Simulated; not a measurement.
Start from PtSe2 in the CdI2 type structure (space group P-3m1, No. 164; a = 3.7385 Å, c = 4.6350 Å; layered; relaxed with 0.1 eV smearing). Axes: x lies along a and z along c of the hexagonal cell.

Level of theory: PBEsol-D3(BJ), no spin-orbit coupling.

Base values:

The volume per atom comes out as 18.70 Å³.

The change: biaxial strain +0.50 %, plane normal [001], relaxed out of plane (Cartesian); in-plane vectors clamped, the third vector and the atoms free.

### Question
Predict the new volume per atom and in-plane stress.

### Answer
The volume per atom rises by 0.07 Å³ (18.70 Å³ → 18.77 Å³); the mean in-plane stress (compression positive) is -1.1 GPa.

Whether these cells are dynamically stable was not tested. The final runs are not spin-polarised.
